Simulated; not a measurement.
Cost and result by functional for the surface energy of the (10-11) surface of hexagonal (lonsdaleite) Si in its 1x1 cell, outermost plane spacing 1.36 Å in the ideal cut (one of several cuts of this face) (in the relaxation 2 Si–Si bonds formed), in the program (plane waves, PAW). Single points on the PBE structure, on one kind of machine; costs are rough ratios of the slab run's core time (references not counted) to the cheapest single point. r2SCAN's cost holds its higher cutoff (500 against 420 eV). Differences are taken against r2SCAN for comparison alone: no measured value is at hand, so the table doesn't rank accuracy.

Model: 18-atom slab, 13.2 Å thick at the start, 7x4x1 mesh, Fermi-Dirac 0.025 eV, dipole correction, all atoms relaxed; held to the part of the start's symmetry that mesh and held atoms allow; no spin (no spin-polarised run to compare, though such a face may carry moments), no spin-orbit, no U. The slab shows no gap on its mesh. These notes are the PBE run's.

```json
[
 {"functional": "RPBE", "relative cost": "1", "surface energy (J/m²)": "1.37", "less r2SCAN (J/m²)": "-0.28"},
 {"functional": "PBEsol", "relative cost": "1", "surface energy (J/m²)": "1.50", "less r2SCAN (J/m²)": "-0.15"},
 {"functional": "LDA", "relative cost": "1", "surface energy (J/m²)": "1.55", "less r2SCAN (J/m²)": "-0.10"},
 {"functional": "r2SCAN", "relative cost": "2", "surface energy (J/m²)": "1.65", "less r2SCAN (J/m²)": "0.00"},
 {"functional": "PBE (the relaxed run's value)", "relative cost": "–", "surface energy (J/m²)": "1.45", "less r2SCAN (J/m²)": "-0.21"}
]
```

The values span 0.28 J/m², while the single points' costs differ by a factor of roughly 2. Differences are of unrounded values.

The program is a first-principles code.
